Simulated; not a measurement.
# The (0001) surface of alpha Ga2O3 (a metastable polymorph) in its 1x1 cell (cut with top plane Ga, bottom plane Ga), relaxed from an ideal cut (the real face may reconstruct), outermost plane spacing 0.61 Å in the ideal cut (one of several cuts of this face), with 2 Ga a cell over the bulk's ratio, from a spin-polarised start

All values below come from PBE (plane waves to 420 eV, PAW).

Slab: 27 atoms, Ga12O15, 12.0 Å thick at the start; k 6x6x1, smearing 0.025 eV, dipole-corrected; all atoms relaxed; symmetry of the start imposed; spin-polarised from one start with parallel moments (other orders not tried), no spin-orbit, no U. The slab shows no gap over 0.04 eV on its mesh. The starting moment vanished.

The ionisation potential (bulk valence edge below the top vacuum level) is 7.19 eV, the energy released by relaxation is 0.091 eV and the cost is very roughly 8 core-minutes.
